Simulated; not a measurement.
The parent structure is CuPt (space group R-3m, No. 166; a = 2.698 Å, c = 12.750 Å (hexagonal axes); a cell from a computed database, its experimental status unchecked).

Now apply this change: cell and atoms relaxed at a pressure of 0.3 GPa.

Levels (PAW): PBEsol (420 eV, scalar-relativistic without spin-orbit coupling); PBEsol+SOC (420 eV, noncollinear with spin-orbit coupling).

The geometry is relaxed with PBEsol.

| Item | Value |
|---|---|
| PBEsol pressure | 0.3 GPa |

With PBEsol+SOC at the same geometry, the pressure falls by 0.3 GPa (0.3 GPa → 0.0 GPa).

Single points use the geometry relaxed with PBEsol. Differences between runs with and without spin-orbit coupling are approximate. Load acts through the strain it causes; cell and atoms are relaxed under it. Whether these cells are dynamically stable was not tested. The runs without spin-orbit coupling are not spin-polarised.
